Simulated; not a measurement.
Related cells compared by their work function (top / bottom face where they differ).

Cell A: a slab of composition Pt7, 7 atoms, hexagonal cell of 2.81 Å (6.8 Å²), symmetry P-3m1 within 0.02 Å, 13.8 Å thick under 16 Å of vacuum, in-plane vectors held at the given values, so it may be strained; planes from bottom to top: Pt × 7; a model cell; spin state with PBE: run without spin, k-point mesh 19×19×1.
```
Pt
1.0
    2.80721     0.00000     0.00000
    1.40361     2.43112     0.00000
    0.00000     0.00000    29.75248
Pt
7
Direct
  0.00000   0.00000   0.26883
  0.33333   0.33333   0.34644
  0.66667   0.66667   0.42313
  0.00000   0.00000   0.50000
  0.33333   0.33333   0.57687
  0.66667   0.66667   0.65356
  0.00000   0.00000   0.73117
```

Cell B: a slab of composition Pt28CO, 30 atoms, hexagonal cell of 5.61 Å (27.3 Å²), symmetry P3m1 within 0.02 Å, 16.9 Å thick under 16 Å of vacuum, in-plane vectors held at the given values, so it may be strained; planes from bottom to top: Pt4 × 7 | C | O; a model cell; spin state with PBE: run without spin, k-point mesh 10×10×1.
```xyz
30
Lattice="5.6144 0.0000 0.0000 2.8072 4.8622 0.0000 0.0000 0.0000 32.7525" Properties=species:S:1:pos:R:3 pbc="T T T"
Pt    -0.0002    -0.0001     7.9744
Pt     2.8074    -0.0001     7.9744
Pt     1.4036     2.4313     7.9744
Pt     4.2108     2.4311     7.9710
Pt     1.4036     0.8104    10.2855
Pt     4.2108     0.8109    10.2848
Pt     2.8077     3.2412    10.2848
Pt     5.6140     3.2412    10.2848
Pt     5.6137     1.6212    12.5705
Pt     2.8080     1.6212    12.5705
Pt     7.0180     4.0519    12.5719
Pt     4.2108     4.0510    12.5705
Pt    -0.0016    -0.0009    14.8577
Pt     2.8088    -0.0009    14.8577
Pt     1.4036     2.4330    14.8577
Pt     4.2108     2.4311    14.8643
Pt     1.4036     0.8104    17.1334
Pt     4.2108     0.8127    17.1579
Pt     2.8092     3.2404    17.1579
Pt     5.6125     3.2404    17.1579
Pt     5.6034     1.6271    19.4535
Pt     2.8183     1.6271    19.4535
Pt     7.0180     4.0519    19.4239
Pt     4.2108     4.0391    19.4535
Pt     0.0000     0.0000    21.7151
Pt     2.8073     0.0000    21.7151
Pt     1.4036     2.4312    21.7151
Pt     4.2108     2.4311    21.9223
C      4.2108     2.4311    23.7624
O      4.2108     2.4311    24.9133
```

Plane-wave PAW calculations with the program, its PAW set soft_1, cutoff 420 eV, 500 eV for r2SCAN. The structures are at rest with PBE, within the held lattices; other levels are single points on them. Neutral cells; Fermi-Dirac smearing of at most 0.10 eV in the solids, energies taken to zero width. The lattices are those relaxed with PBE or held as stated, so at other levels the solids can be strained, which adds to the spread. Larger cells are relaxed from a start prepared with the learned potential CHGNet till forces fall under 0.03 eV/Å, which some starts already meet. No structure search was made; lower ones may exist. The runs are scalar-relativistic, without spin-orbit coupling. No correction for cell size. A dispersion term ran beside these levels; it doesn't touch the electrons. Vacuum level less Fermi level; the slabs are metallic.

What does PBE give for the work function (top / bottom face where they differ) of each cell (eV)?


```json
[
 {"cell": "A", "PBE": "5.68"},
 {"cell": "B", "PBE": "5.44 / 5.68"}
]
```

With PBE the top face's value of A exceeds that of B by 0.24 eV.

Does the picture change with the functional?


```json
[
 {"system": "A", "r2SCAN": "5.74"},
 {"system": "B", "r2SCAN": "5.54 / 5.74"}
]
```

With r2SCAN the top face's value of A exceeds that of B by 0.2 eV.
